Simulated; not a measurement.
Base system: MoSe₂ (space group P6_3/mmc, No. 194; layered, stacked along the Cartesian z axis).

```
CELL_PARAMETERS angstrom
      3.30492     0.00000     0.00000
     -1.65246     2.86214     0.00000
      0.00000     0.00000    13.09141
ATOMIC_POSITIONS crystal
  Mo 0.33333 0.66667 0.25000
  Mo 0.66667 0.33333 0.75000
  Se 0.33333 0.66667 0.62343
  Se 0.66667 0.33333 0.12343
  Se 0.66667 0.33333 0.37657
  Se 0.33333 0.66667 0.87657
```

All numbers come from r2SCAN+rVV10/PAW, spin-orbit coupling left out, earlier PAW set.

Carriers are added at fixed cell with a uniform background; the Fermi–Dirac width is that of 300 K.

One change was made to it. Results:

```json
[
 {"quantity": "gap between the host's bands", "base": "0.99 eV", "after": "0.95 eV"},
 {"quantity": "Fermi level relative to the doped band's edge (positive inside the band; to 0.05 eV)", "base": "–", "after": "+0.40 eV"},
 {"quantity": "gap character", "base": "indirect, Γ → k = (0.188, 0.188, 0) in the run's primitive reciprocal basis", "after": "indirect, Γ → k = (0.188, 0.188, 0) in the run's primitive reciprocal basis"}
]
```

Problem. What was done to the base?
(A) holes 3.0×10^21 cm⁻³
(B) electrons 5.0×10^21 cm⁻³
(C) holes 5.0×10^21 cm⁻³

Solution. B, electrons 5.0×10^21 cm⁻³. For comparison, the gap between the host's bands in the other runs: holes 3.0×10^21 cm⁻³ gives 1.01 eV; holes 5.0×10^21 cm⁻³ gives 1.01 eV.

Carriers are added with a uniform compensating background; total energy and stress of such cells depend on the potential's zero and are not compared; many-body gap narrowing is missing at this level. Stability against distortions was not tested.
